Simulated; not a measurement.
**InAs (zinc blende type) under epitaxial strain on (001)**

In-plane vectors held, the normal and the atoms relaxed at PBE; strains carry about 0.1 % of mesh error. Materials are held in the type named, stable or not.

Levels used, each named beside its values: PBE (plane waves to 420 eV, PAW); r2SCAN (plane waves to 500 eV, PAW); PBE with spin-orbit coupling (plane waves to 420 eV, PAW); HSE06 (plane waves to 420 eV, PAW); HSE06 with spin-orbit coupling (plane waves to 420 eV, PAW). Geometries and values that name no level are of the first. Values not marked SOC have no spin–orbit coupling; PBE gaps are too small against experiment. HSE06 ran on meshes of its own (5×5×3, 4×4×3); its edges and gaps are taken over the mesh and over extra points off it, mostly where PBE has its edges.

| in-plane lattice of | strain a1 (%) | strain a2 (%) | strain along the normal (%) | PBE gap (eV) | HSE06 gap (eV) | HSE06+SOC gap (eV) |
|---|---|---|---|---|---|---|
| AlAs -3 % | -10.18 | -10.18 | +10.31 | 0.00 | 0.00 | – |
| GaAs -3 % | -9.89 | -9.89 | +10.02 | 0.00 | 0.00 | – |
| GaAs +1 % | -6.17 | -6.17 | +6.31 | 0.00 | 0.16 | 0.06 |
| GaAs +3 % | -4.32 | -4.32 | +4.42 | 0.00 | 0.18 | 0.08 |
| InP | -3.66 | -3.66 | +3.74 | 0.00 | 0.18 | 0.08 |
| GaSb -3 % | -2.45 | -2.45 | +2.50 | 0.00 | 0.18 | 0.07 |
| InAs -2 % | -1.94 | -1.94 | +1.98 | 0.00 | 0.17 | 0.06 |
| InAs -1 % | -0.94 | -0.94 | +0.94 | 0.00 | 0.16 | 0.04 |
| InP +3 % | -0.77 | -0.77 | +0.77 | 0.00 | 0.15 | 0.03 |
| AlSb | +0.66 | +0.66 | -0.79 | 0.00 | – | – |
| AlSb +1 % | +1.66 | +1.66 | -1.86 | 0.00 | – | – |
| InAs +2 % | +2.07 | +2.07 | -2.30 | 0.00 | – | – |
| GaSb +2 % | +2.58 | +2.58 | -2.85 | 0.00 | – | – |
| InAs +3 % | +3.07 | +3.07 | -3.39 | 0.00 | – | – |
